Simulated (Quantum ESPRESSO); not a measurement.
Output of a Quantum ESPRESSO run (abridged):

```
     G-vector sticks info
     --------------------
     sticks:   dense  smooth     PW     G-vecs:    dense   smooth      PW
     Sum        2459    1225    381                75297    26705    4551

     bravais-lattice index     =           11
     lattice parameter (alat)  =       7.8814  a.u.
     unit-cell volume          =     557.5460 (a.u.)^3
     number of atoms/cell      =            7
     number of atomic types    =            4
     number of electrons       =        62.00
     number of Kohn-Sham states=           37
     kinetic-energy cutoff     =      50.0000  Ry
     charge density cutoff     =     400.0000  Ry
     scf convergence threshold =      1.0E-10
     mixing beta               =       0.2000
     number of iterations used =            8  plain     mixing
     Exchange-correlation= SLA  PZ   NOGX NOGC
                           (   1   1   0   0   0   0   0)
     Hubbard projectors: ortho-atomic
     Hubbard parameters of DFT+U (Dudarev formulation) in eV:
     U(Mn-3d) =  3.9000

     crystal axes: (cart. coord. in units of alat)
               a(1) = (   0.500000   0.500527   1.137642 )
               a(2) = (  -0.500000   0.500527   1.137642 )
               a(3) = (  -0.500000  -0.500527   1.137642 )

     reciprocal axes: (cart. coord. in units 2 pi/alat)
               b(1) = (  1.000000  0.000000  0.439506 )
               b(2) = ( -1.000000  0.998946  0.000000 )
               b(3) = (  0.000000 -0.998946  0.439506 )

     ./mg_lda_v1.4.uspp.F.UPF
     Pseudo is Ultrasoft, Zval = 10.0
     Using radial grid of  821 points,  7 beta functions with:
     Q(r) pseudized with  8 coefficients,  rinner =    1.200   1.200   1.200
                                                       1.200   1.200

     ./mn_lda_v1.5.uspp.F.UPF
     Pseudo is Ultrasoft + core correction, Zval = 15.0
     Using radial grid of  859 points,  6 beta functions with:
   [... lines left out ...]
         7        O      tau(   7) = (   0.0000000   0.0000000   0.5108012  )

     number of k points=    46  Marzari-Vanderbilt smearing, width (Ry)=  0.0100
                       cart. coord. in units 2pi/alat
        k(    1) = (   0.0000000   0.0000000   0.0000000), wk =   0.0046296
        k(    2) = (   0.0000000  -0.1664910   0.0732509), wk =   0.0185185
        k(    3) = (   0.0000000  -0.3329820   0.1465019), wk =   0.0185185
   [... 43 lines left out ...]

     Dense  grid:    75297 G-vectors     FFT dimensions: (  72,  72,  72)

     Smooth grid:    26705 G-vectors     FFT dimensions: (  48,  48,  48)

     Initial potential from superposition of free atoms

     starting charge      61.1976, renormalised to      62.0000

     STARTING HUBBARD OCCUPATIONS:

     =================== HUBBARD OCCUPATIONS ===================
     ------------------------ ATOM    2 ------------------------
     Tr[ns(  2)] (up, down, total) =   5.00000  0.00000  5.00000
     Atomic magnetic moment for atom   2 =   5.00000
     SPIN  1
     eigenvalues:
       1.000  1.000  1.000  1.000  1.000
     SPIN  2
     eigenvalues:
       0.000  0.000  0.000  0.000  0.000

     Number of occupied Hubbard levels =    5.0000

     Atomic wfc used for Hubbard projectors are orthogonalized
     Self-consistent Calculation

     iteration #  1     ecut=    50.00 Ry     beta= 0.20
     Davidson diagonalization with overlap
     ethr =  1.00E-02,  avg # of iterations =  2.0

     =================== HUBBARD OCCUPATIONS ===================
     ------------------------ ATOM    2 ------------------------
     Tr[ns(  2)] (up, down, total) =   4.92350  0.39291  5.31641
     Atomic magnetic moment for atom   2 =   4.53060
     SPIN  1
     eigenvalues:
       0.981  0.982  0.982  0.987  0.991
     SPIN  2
     eigenvalues:
       0.047  0.052  0.073  0.106  0.114

     Number of occupied Hubbard levels =    5.3164

     total energy              =    -583.74216470 Ry
     estimated scf accuracy    <       2.61580911 Ry

     total magnetization       =     4.42 Bohr mag/cell
     absolute magnetization    =     4.85 Bohr mag/cell

     iteration #  2     ecut=    50.00 Ry     beta= 0.20
     Davidson diagonalization with overlap
     ethr =  4.22E-03,  avg # of iterations =  2.0

     total energy              =    -583.85285112 Ry
   [... lines left out ...]
     Davidson diagonalization with overlap
     ethr =  4.21E-12,  avg # of iterations =  2.1

     negative rho (up, down):  0.000E+00 1.345E-04

     total energy              =    -583.93006279 Ry
     estimated scf accuracy    <          4.4E-10 Ry

     total magnetization       =     4.06 Bohr mag/cell
     absolute magnetization    =     5.59 Bohr mag/cell

     iteration # 21     ecut=    50.00 Ry     beta= 0.20
     Davidson diagonalization with overlap
     ethr =  7.16E-13,  avg # of iterations =  2.1

     negative rho (up, down):  0.000E+00 1.345E-04

     Magnetic moment per site  (integrated on atomic sphere of radius R)
     atom   1 (R=0.208)  charge=  8.1559  magn=  0.0005
     atom   2 (R=0.208)  charge= 12.3513  magn=  4.0693
     atom   3 (R=0.207)  charge=  8.4363  magn= -0.4119
     atom   4 (R=0.207)  charge=  5.6406  magn=  0.0415
     atom   5 (R=0.207)  charge=  5.7308  magn=  0.0288
     atom   6 (R=0.207)  charge=  5.6405  magn=  0.0415
     atom   7 (R=0.207)  charge=  5.7306  magn=  0.0291
     End of self-consistent calculation

     =================== HUBBARD OCCUPATIONS ===================
     ------------------------ ATOM    2 ------------------------
     Tr[ns(  2)] (up, down, total) =   4.94520  0.33946  5.28466
     Atomic magnetic moment for atom   2 =   4.60575
     SPIN  1
     eigenvalues:
       0.982  0.987  0.990  0.991  0.996
     SPIN  2
     eigenvalues:
       0.045  0.052  0.055  0.071  0.117

     Number of occupied Hubbard levels =    5.2847

 ------ SPIN UP ------------

          k = 0.0000 0.0000 0.0000 (  3317 PWs)   bands (ev):

   -70.4007 -64.1020 -45.2989 -39.5802 -39.4853 -39.4825 -31.5511 -31.5477
   -31.5473 -21.4576 -21.4349 -21.4251  -9.0962  -8.0123  -7.8912  -7.6456
     4.1030   4.1165   4.5002   4.7164   5.1775   5.1793   5.5447   5.6770
     6.7084   6.8018   6.8031   6.9291   6.9558   7.6722   7.7904   7.8586
     7.8655  10.8155  11.5126  11.5227  12.0311

          k = 0.0000-0.1665 0.0733 (  3314 PWs)   bands (ev):

   -70.4007 -64.1020 -45.2987 -39.5802 -39.4852 -39.4829 -31.5511 -31.5483
   -31.5474 -21.4574 -21.4473 -21.4341  -8.9929  -8.0317  -7.8244  -7.5498
     3.7346   4.0911   4.2233   4.6462   4.9815   5.3232   5.5179   5.8125
     6.0966   6.4599   6.8724   6.9418   7.0507   7.5601   7.6141   7.7316
     8.2412  11.3156  11.5330  11.7634  12.6862

   [... 44 blocks of this kind left out ...]

 ------ SPIN DOWN ----------

          k = 0.0000 0.0000 0.0000 (  3317 PWs)   bands (ev):

   -65.5053 -64.1013 -45.7228 -34.8651 -34.7402 -34.7401 -31.5499 -31.5475
   -31.5471 -21.9642 -21.8482 -21.8442  -8.9694  -7.8001  -7.7605  -7.5893
     4.3241   4.3271   4.7159   5.1814   6.1256   6.1273   6.3569   6.8646
     6.8649   7.4986   7.8269   7.8273  10.2727  10.9565  10.9733  12.1651
    13.1142  13.4054  13.5219  13.5370  14.2850

          k = 0.0000-0.1665 0.0733 (  3314 PWs)   bands (ev):

   -65.5053 -64.1013 -45.7225 -34.8650 -34.7408 -34.7401 -31.5499 -31.5481
   -31.5471 -21.9639 -21.8651 -21.8475  -8.8668  -7.8063  -7.7393  -7.4907
     4.0070   4.4215   4.7568   5.2585   5.6642   6.0545   6.3289   6.5550
   [... lines left out ...]
     the Fermi energy is    11.1159 ev
!    total energy              =    -583.93006289 Ry
   [... lines left out ...]
     xc contribution           =     -89.96565118 Ry
     ewald contribution        =    -374.02976329 Ry
     Hubbard energy            =       0.05262679 Ry

     total magnetization       =     4.06 Bohr mag/cell
     absolute magnetization    =     5.59 Bohr mag/cell

     convergence has been achieved in  21 iterations

     negative rho (up, down):  0.000E+00 1.345E-04

     Forces acting on atoms (cartesian axes, Ry/au):

     atom    1 type  1   force =    -0.00000000    0.00000000   -0.00035773
     atom    2 type  2   force =     0.00000000    0.00000000    0.00123389
     atom    3 type  3   force =     0.00000000   -0.00000000    0.00014052
     atom    4 type  4   force =     0.00000000    0.00000000   -0.00360549
     atom    5 type  4   force =     0.00000000    0.00000000    0.02288999
     atom    6 type  4   force =     0.00000000    0.00000000    0.00296410
     atom    7 type  4   force =     0.00000000    0.00000000   -0.02326528

     Total force =     0.032995     Total SCF correction =     0.000011

     negative rho (up, down):  0.000E+00 1.345E-04
          total   stress  (Ry/bohr**3)                   (kbar)     P=     -131.37
  -0.00092753   0.00000000   0.00000000         -136.44        0.00        0.00
   0.00000000  -0.00092452  -0.00000000            0.00     -136.00       -0.00
   0.00000000  -0.00000000  -0.00082696            0.00       -0.00     -121.65

   JOB DONE.
```

What input produced this log?

Other spellings and defaults could give the same log, and not every line can be read from it. The input that was run (DFT, LDA (PZ)+U, plane waves, GBRV 1.5 ultrasoft (LDA) pseudopotentials):

```fortran
&control
   calculation = 'scf'
   outdir = './out'
   pseudo_dir = './'
   tprnfor = .true.
   tstress = .true.
/
&system
   ibrav = 11
   celldm(1) = 7.8814429535
   celldm(2) = 1.001054983840
   celldm(3) = 2.275283646791
   nat = 7
   ntyp = 4
   ecutwfc = 50
   ecutrho = 400
   occupations = 'smearing'
   smearing = 'marzari-vanderbilt'
   degauss = 0.0099958
   nspin = 2
   starting_magnetization(2) = 0.267
   starting_magnetization(3) = 0.077
/
&electrons
   conv_thr = 1.0d-10
   mixing_beta = 0.2
/
ATOMIC_SPECIES
Mg    24.3050  mg_lda_v1.4.uspp.F.UPF
Mn    54.9380  mn_lda_v1.5.uspp.F.UPF
Nb    92.9064  nb_lda_v1.uspp.F.UPF
O     15.9990  o_lda_v1.2.uspp.F.UPF
ATOMIC_POSITIONS crystal
Mg    0.2496100000   -0.5000000000    0.7496100000
Mn   -0.2490900000    0.5000000000    0.2509100000
Nb    0.9998800000    0.0000000000    0.9998800000
O     0.0127500000   -0.5000000000    0.5127500000
O     0.7752300000    0.0000000000    0.7752300000
O     0.4871300000   -0.5000000000    0.9871300000
O     0.2245000000    0.0000000000    0.2245000000
K_POINTS automatic
6 6 6  0 0 0
HUBBARD {ortho-atomic}
U Mn-3d 3.9
```

The starting cell comes from a database of computed structures (which also holds hypothetical and non-ambient phases and stackings), without a prior relaxation at this level. The magnetic order is the one reached from the typed start; others were not searched systematically. With U or open f shells several self-consistent states can exist. With a pressure of about -13 GPa the cell is away from its equilibrium volume at this level.
